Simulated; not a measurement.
**Cubic perovskite PbTiO₃ (cubic high-temperature phase)**

Calculation: PBE-D4 (plane waves, PAW).

Run with plane-wave cutoff 520 eV, 8×8×8 k mesh, Fermi–Dirac smearing 0.01 eV, no spin polarisation, scalar-relativistic PAW data made under PBE.

Cell (relaxed at this level):

```cif
data_O3PbTi
_chemical_formula_sum 'Ti1 Pb1 O3'
_space_group_name_H-M_alt 'P 1'
_space_group_IT_number 1
_cell_length_a 3.94351
_cell_length_b 3.94351
_cell_length_c 3.94351
_cell_angle_alpha 90.000
_cell_angle_beta 90.000
_cell_angle_gamma 90.000
loop_
_space_group_symop_operation_xyz
  'x, y, z'
loop_
_atom_site_label
_atom_site_type_symbol
_atom_site_fract_x
_atom_site_fract_y
_atom_site_fract_z
_atom_site_occupancy
Ti1 Ti 0.50000 0.50000 0.50000 1
Pb1 Pb 0.00000 0.00000 0.00000 1
O1 O 0.50000 0.00000 0.50000 1
O2 O 0.00000 0.50000 0.50000 1
O3 O 0.50000 0.50000 0.00000 1
```

bulk modulus B0: 180 GPa
band gap: 1.64 eV
Γ–Γ gap: 2.64 eV
pressure derivative B′ of the bulk modulus: 4.3

Note: the relaxation could not lower the start's symmetry, so the cell can be a saddle point above a distorted one.

Spin–orbit coupling is not included; with these elements it can move the gap by several tenths of an eV or more.

The computed numbers hold no vibrational or temperature effects.

Computing time: very roughly 27 core-seconds.

The program is a code for electronic structure.
